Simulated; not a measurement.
Data:

```
CELL_PARAMETERS angstrom
      0.03613     2.71854     2.71854
      2.71854     0.03613     2.71854
      2.71854     2.71854     0.03613
ATOMIC_POSITIONS crystal
  Ga 0.00097 0.00097 0.00097
  P  0.24903 0.24903 0.24903
```

Calculation: r2SCAN with spin-orbit coupling, rigid bands (plane waves, PAW). Condition of this run: biaxial stress in (111) of 2.8 GPa (compression positive) (the target of the relaxation). Cell: cell and atoms relaxed with PBEsol, then loaded as said.

**Question.** What conductivity effective mass do dilute holes have at 300 K, from the conductivity averaged over directions?

**Answer.** 0.42 mₑ.

**Question.** What conductivity effective mass do dilute electrons have at 300 K, from the conductivity averaged over directions?

**Answer.** 0.35 mₑ.

**Question.** And the band gap?

**Answer.** 1.69 eV at this level; semilocal functionals usually fall short of the measured gap.

Rigid bands, one relaxation time for all states, no polarons. Under this load the masses along [111] and in the (111) plane differ, most of all for holes. Geometry: cell and atoms relaxed with PBEsol.
